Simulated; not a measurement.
**hcp Os: the defect Os vacancy + Os vacancy (V_Os+V_Os)**

These are PBE, PAW (plane waves to 420 eV) values and carry that method's errors. Set-up: 48-site cell; 4×4×4 shifted k-points; start: the Os site; Os 2.69 Å away; finite-size errors of tenths of an eV; the relaxation kept the symmetry of the starting site; relaxed from one start, so a lower configuration may exist; flagged in the runs: a host that isn't quite at rest in this cell.

Neighbours after relaxation, in Å: of the emptied site: Os 2.67, Os 2.67, Os 2.67, Os 2.68, Os 2.68, Os 2.72, Os 2.72, Os 2.74 (the shell may go on); of the emptied site: Os 2.67, Os 2.67, Os 2.67, Os 2.68, Os 2.68, Os 2.72, Os 2.72, Os 2.74 (the shell may go on).

Formation energies E_f are those of the neutral cell. Chemical conditions: host crystal and elements as references (Δμ(Os) = 0.00 eV; only phases computed here count, gases as isolated molecules at 0 K). Reference phases: Os: hcp Os.

The name describes the start; the neighbours show where the atoms ended.

| charge | moment (μB) | largest move off a lattice site (Å) | E_f, host crystal and elements as references (eV) |
|---|---|---|---|
| 0 | not spin-polarised | 0.04 | 6.01 |

Flagged in the runs: a host that isn't quite at rest in this cell.

All states together cost roughly 30 core-minutes.
